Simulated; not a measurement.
**ScAl3, response to strain**

Consider ScAl3 in the Cu3Au type structure (space group Pm-3m, No. 221; a = 4.107 Å; relaxed with 0.1 eV smearing). Axes: x, y, z lie along the cube axes.

Strains are applied to the cell and any free atomic positions relax.

All numbers come from an electronic-structure code, PBE, PAW, cutoff 420 eV, without spin-orbit coupling.

Notes on the quantities. pressure: mean of the normal stresses, compression positive; energy relative to the base: free energy F.

```csv
variant,volume per atom,pressure,energy relative to the base
base,17.31 Å³,0.0 GPa,0 meV/atom
uniaxial strain ε_zz = +0.60 %,17.42 Å³,-0.5 GPa,+0.3 meV/atom
uniaxial strain ε_zz = +1.20 %,17.52 Å³,-1.0 GPa,+1.4 meV/atom
uniaxial strain ε_zz = +1.80 %,17.63 Å³,-1.5 GPa,+3.0 meV/atom
uniaxial strain ε_zz = +2.40 %,17.73 Å³,-1.9 GPa,+5.3 meV/atom
uniaxial strain ε_zz = +3.00 %,17.83 Å³,-2.3 GPa,+8.2 meV/atom
```

Stability against distortions was not tested. The final runs are not spin-polarised.
